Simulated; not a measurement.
Cell and atoms of amorphous Fe₄₀B₁₀: The frame is taken from the quench, at a set temperature of 300 K (mean kinetic temperature of the stretch 315 K), run with the CHGNet potential and a short-range wall. The volume is set by the preparation, not predicted. It is a model cell: composition and starting density were chosen by hand, and all elements were melted together. The stretch lasted under a few ps.

```yaml
crystal:
  lattice:
    - [8.11797, 0.00000, 0.00000]
    - [0.00000, 8.11797, 0.00000]
    - [0.00000, 0.00000, 8.11797]
  atoms:
    - { symbol: Fe, position: [0.16891, 0.92008, 0.22473] }
    - { symbol: Fe, position: [0.84510, 0.05967, 0.65512] }
    - { symbol: Fe, position: [0.34782, 0.26358, 0.61672] }
    - { symbol: Fe, position: [0.08676, 0.22217, 0.76957] }
    - { symbol: Fe, position: [0.29395, 0.61779, 0.16098] }
    - { symbol: Fe, position: [0.14473, 0.05248, 0.49124] }
    - { symbol: Fe, position: [0.14481, 0.82135, 0.68962] }
    - { symbol: Fe, position: [0.54642, 0.62159, 0.96845] }
    - { symbol: Fe, position: [0.64100, 0.65715, 0.30212] }
    - { symbol: Fe, position: [0.38822, 0.80784, 0.42204] }
    - { symbol: Fe, position: [0.36653, 0.38685, 0.88408] }
    - { symbol: Fe, position: [0.28435, 0.15272, 0.07923] }
    - { symbol: Fe, position: [0.99675, 0.18469, 0.20243] }
    - { symbol: Fe, position: [0.09555, 0.51928, 0.72527] }
    - { symbol: Fe, position: [0.02998, 0.71012, 0.01082] }
    - { symbol: Fe, position: [0.30616, 0.86100, 0.93476] }
    - { symbol: Fe, position: [0.83117, 0.20831, 0.92805] }
    - { symbol: Fe, position: [0.48208, 0.36494, 0.16539] }
    - { symbol: Fe, position: [0.23797, 0.33823, 0.33207] }
    - { symbol: Fe, position: [0.46847, 0.50683, 0.46623] }
    - { symbol: Fe, position: [0.66825, 0.26392, 0.46561] }
    - { symbol: Fe, position: [0.66890, 0.95780, 0.41479] }
    - { symbol: Fe, position: [0.44816, 0.98501, 0.63409] }
    - { symbol: Fe, position: [0.79918, 0.43146, 0.17040] }
    - { symbol: Fe, position: [0.41526, 0.10102, 0.33715] }
    - { symbol: Fe, position: [0.83659, 0.53519, 0.50603] }
    - { symbol: Fe, position: [0.93074, 0.82651, 0.45808] }
    - { symbol: Fe, position: [0.82049, 0.53896, 0.86621] }
    - { symbol: Fe, position: [0.86342, 0.89767, 0.17237] }
    - { symbol: Fe, position: [0.37909, 0.63291, 0.70306] }
    - { symbol: Fe, position: [0.68009, 0.13615, 0.17547] }
    - { symbol: Fe, position: [0.55013, 0.88207, 0.11408] }
    - { symbol: Fe, position: [0.65427, 0.74394, 0.63947] }
    - { symbol: Fe, position: [0.00088, 0.29737, 0.49246] }
    - { symbol: Fe, position: [0.10100, 0.41531, 0.02722] }
    - { symbol: Fe, position: [0.14954, 0.61023, 0.44410] }
    - { symbol: Fe, position: [0.52963, 0.11897, 0.89912] }
    - { symbol: Fe, position: [0.78431, 0.86056, 0.88085] }
    - { symbol: Fe, position: [0.05629, 0.99556, 0.95774] }
    - { symbol: Fe, position: [0.62300, 0.39867, 0.72632] }
    - { symbol: B, position: [0.29976, 0.08075, 0.81593] }
    - { symbol: B, position: [0.53127, 0.85182, 0.82976] }
    - { symbol: B, position: [0.78474, 0.67408, 0.07971] }
    - { symbol: B, position: [0.92367, 0.71329, 0.70625] }
    - { symbol: B, position: [0.02253, 0.45708, 0.27706] }
    - { symbol: B, position: [0.92280, 0.65163, 0.25571] }
    - { symbol: B, position: [0.63101, 0.34845, 0.97087] }
    - { symbol: B, position: [0.87932, 0.08518, 0.39605] }
    - { symbol: B, position: [0.87193, 0.33978, 0.69913] }
    - { symbol: B, position: [0.24035, 0.60451, 0.91182] }
```

All values below come from PBE, scalar-relativistic without spin-orbit coupling (plane waves to 420 eV, PAW). Sampling: one k-point at (1/4, 1/4, 1/4); Fermi-Dirac width 0.1 eV; collinear spin, started from moments on atoms; no Hubbard U, moments started parallel, and no other order was tried (at the end a net moment of 84.0 μB, with the moments of all iron atoms parallel, a ferromagnetic state). One k-point is coarse where levels lie close to the Fermi energy, as here: forces can move by some tenths of an eV/Å on a denser mesh.

Question: What static pressure (without the ions' kinetic part) does the frame have on this sampling and cutoff?

Answer: -3.62 GPa

Question: Give the DFT forces beside those of the CHGNet potential, and the mean absolute difference of the components.

Answer: 
```csv
atom,Fx,Fy,Fz,Fx CHGNet,Fy CHGNet,Fz CHGNet
Fe1,0.46,-1.07,0.70,0.28,-0.92,0.17
Fe2,-0.13,-0.03,0.31,0.11,0.04,0.09
Fe3,-0.18,0.25,-0.15,0.01,0.41,-0.30
Fe4,0.71,-0.08,0.76,0.95,-0.32,0.61
Fe5,0.48,0.22,1.13,0.58,0.18,0.69
Fe6,0.29,-0.49,0.22,0.44,-0.36,0.16
Fe7,-0.16,1.15,0.24,-0.03,0.96,0.07
Fe8,0.20,-0.32,-0.06,0.14,-0.28,-0.12
Fe9,0.35,0.62,-0.40,0.41,0.74,-0.46
Fe10,0.00,-0.62,-0.53,-0.12,-0.61,-0.41
Fe11,-0.45,-0.72,0.45,-0.39,-0.53,0.26
Fe12,-0.31,-0.16,-1.02,-0.08,0.05,-0.71
Fe13,0.31,0.53,0.02,0.08,0.40,-0.21
Fe14,-0.50,-0.58,-0.15,-0.48,-0.54,0.00
Fe15,0.70,-0.37,-0.81,0.34,-0.28,-0.53
Fe16,0.83,-0.86,0.18,0.87,-0.78,0.36
Fe17,0.64,0.34,-0.27,0.30,0.10,-0.05
Fe18,0.17,0.52,1.01,0.15,0.43,0.81
Fe19,0.45,0.18,-0.41,0.48,-0.06,-0.42
Fe20,-0.14,-0.41,-0.73,-0.08,-0.61,-0.46
Fe21,0.28,-0.08,-0.28,0.16,-0.16,-0.48
Fe22,-1.22,-0.81,0.10,-1.06,-0.64,-0.07
Fe23,0.37,-0.06,0.39,0.12,-0.23,-0.09
Fe24,-0.35,-0.04,-0.61,-0.31,-0.20,-0.43
Fe25,0.19,-0.08,0.56,0.25,0.08,0.36
Fe26,-0.19,0.15,0.30,-0.13,0.17,0.28
Fe27,-0.09,-0.33,0.37,0.05,-0.29,0.45
Fe28,0.64,-0.10,-0.15,0.82,0.02,-0.23
Fe29,-0.39,0.43,1.09,-0.38,0.58,0.67
Fe30,0.43,0.72,-0.25,0.25,0.66,-0.02
Fe31,0.09,0.93,0.07,0.13,0.70,0.00
Fe32,-0.36,-0.08,0.07,-0.39,0.11,0.44
Fe33,0.57,-0.71,-0.76,0.50,-0.48,-0.76
Fe34,-0.17,0.00,-0.64,-0.30,0.29,-0.30
Fe35,-0.10,-0.69,-0.09,-0.46,-0.73,0.15
Fe36,0.02,0.18,-0.25,0.05,0.24,-0.02
Fe37,0.90,-0.50,-0.18,0.71,-0.21,0.05
Fe38,-0.45,0.14,0.49,-0.30,0.08,0.49
Fe39,-0.55,1.25,-1.39,-0.67,0.89,-0.57
Fe40,-0.84,-0.46,-0.75,-0.71,-0.23,-0.73
B41,-1.62,0.79,-0.33,-1.15,0.58,-0.11
B42,0.38,-0.37,0.75,0.32,-0.23,0.72
B43,-0.75,0.55,0.00,-0.31,0.19,0.16
B44,-0.79,0.10,-0.41,-0.84,-0.03,-0.33
B45,0.27,-0.19,0.47,-0.06,-0.06,0.31
B46,-0.12,0.33,0.81,-0.03,0.00,0.53
B47,-0.08,0.56,0.45,-0.17,0.44,0.26
B48,0.31,-0.21,-0.27,0.27,-0.17,-0.07
B49,-0.43,0.01,-0.15,-0.48,0.15,-0.25
B50,0.34,0.47,0.13,0.15,0.47,0.06
```
(forces in eV/Å)
Mean absolute difference 0.163 eV/Å against an r.m.s. DFT component of 0.53 eV/Å.
